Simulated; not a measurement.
**A computed series for BN: carrier doping**

Take BN (space group P6_3/mmc, No. 194; a = 2.506 Å, c = 6.615 Å; layered, stacked along the Cartesian z axis) as the base.

Carriers are added at fixed cell with a uniform background; the Fermi–Dirac width is that of 300 K.

The values are results of PBE-D3(BJ), without spin-orbit coupling, not measurements.

Notes on the quantities. Fermi level from band edge: Fermi level relative to the doped band's edge (positive inside the band; to 0.05 eV). Gap character: band edges are sought on the Γ-centred 27 × 27 × 9 k-mesh, so a shift of the valence-band maximum by one mesh step isn't resolved.

```csv
variant,Fermi level from band edge,gap character,gap between the host's bands
undoped,–,"indirect, k = (0.296, 0.296, 0) in the run's primitive reciprocal basis → M",4.24 eV
electrons 1.0×10^21 cm⁻³,+0.15 eV,"indirect, k = (0.296, 0.296, 0) in the run's primitive reciprocal basis → M",4.23 eV
electrons 2.0×10^21 cm⁻³,+0.25 eV,"indirect, k = (0.296, 0.296, 0) in the run's primitive reciprocal basis → M",4.23 eV
electrons 5.0×10^21 cm⁻³,+0.40 eV,"indirect, k = (0.296, 0.296, 0) in the run's primitive reciprocal basis → M",4.22 eV
electrons 2.0×10^22 cm⁻³,+0.85 eV,"indirect, k = (0.296, 0.296, 0) in the run's primitive reciprocal basis → M",4.18 eV
holes 1.0×10^21 cm⁻³,+0.05 eV,"indirect, k = (0.296, 0.296, 0) in the run's primitive reciprocal basis → M",4.27 eV
holes 2.0×10^21 cm⁻³,+0.05 eV,"indirect, k = (0.296, 0.296, 0) in the run's primitive reciprocal basis → M",4.31 eV
holes 5.0×10^21 cm⁻³,+0.20 eV,"indirect, k = (0.296, 0.296, 0) in the run's primitive reciprocal basis → M",4.42 eV
holes 2.0×10^22 cm⁻³,+0.65 eV,"indirect, k = (0.296, 1/3, 0) in the run's primitive reciprocal basis → M",4.94 eV
```

Carriers are added with a uniform compensating background; total energy and stress of such cells depend on the potential's zero and are not compared; many-body gap narrowing is missing at this level. No phonon test of stability was made.
